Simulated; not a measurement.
Zn on the Ga site (Zn_Ga) in an ordered model of crystalline InGaZnO4 (ordered Ga and Zn layers)

Method: PBE, PAW (plane waves to 420 eV). A supercell of 189 sites (3×3×1 repeats of a cell of 21 atoms) was used; the energies come from a 2×2×1 Γ-centred sampling of its zone. Site at the start: the Ga site. Charged cells carry a point-charge image correction with potential alignment at far atoms. Dielectric constants: PBE linear response of the host. Host gap at this level: 1.11 eV. Finite-size and sampling errors can reach tenths of an eV here. PBE underestimates the host's gap, which shifts levels and can delocalise carriers. Spin–orbit coupling is left out. Each state is the lowest found from its start.

Charges with a result: +1, 0, −1. Others weren't obtained, and one of them could lie lower, also by skipping a charge.

```
charge         moment (μB)  point group  largest move off a lattice site (Å)  image correction with alignment (eV)
------  ------------------  -----------  -----------------------------------  ------------------------------------
+1*     not spin-polarised            –                                 0.11                                     –
0†                     1.0            –                                 0.11                                  0.00
−1      not spin-polarised          C3v                                 0.12                                  0.11
```

* At this level the carrier isn't localised at the defect: at charge +1 holes occupy the valence band. Such a state is shallow or no state of the defect, and this cell gives it no level.

† Not settled in this cell, so no level is given: charge 0: a level filled in part, carriers not clearly localised.

Point groups are those of the whole cell at tolerances of 0.03 and 0.1 Å ("near" where only the looser one holds); none is given for unsettled states.

Flagged in the runs: a doubtful potential alignment, a host whose relaxation on this sampling wasn't shown to rest.

All states together cost very roughly 5 core-hours.
